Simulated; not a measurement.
We consider BeBr2 (Ibam, No. 72), described by r²SCAN+rVV10 (PAW).

Numerical settings: plane-wave cutoff 500 eV, 10×10×10 k mesh, Fermi–Dirac smearing 0.05 eV, scalar-relativistic PAW data made under PBE.

Cell (relaxed at this level):

BeBr2 is modelled in the orthorhombic space group Ibam (No. 72), Pearson symbol oI12. Cell: a = 5.492 Å, b = 10.362 Å, c = 5.520 Å, α = 90.00°, β = 90.00°, γ = 90.00°. Be on 4a is coordinated by 4 Br at 2.189 Å (tetrahedral). Br on 8j is surrounded by 2 Be at 2.189 Å (bent). (Neighbours: up to the widest gap in distance over summed covalent radii, below 1.35, at either atom; cation-cation and far metal-metal contacts left out.)
(The calculation used a cell of 6 atoms; values per cell refer to that cell.)

Give the computed band gap.


- band gap: 5.85 eV (on the SCF k mesh)

Spin–orbit coupling is not included.

Computed values are for the static lattice.

Computing time: roughly 10 core-minutes.
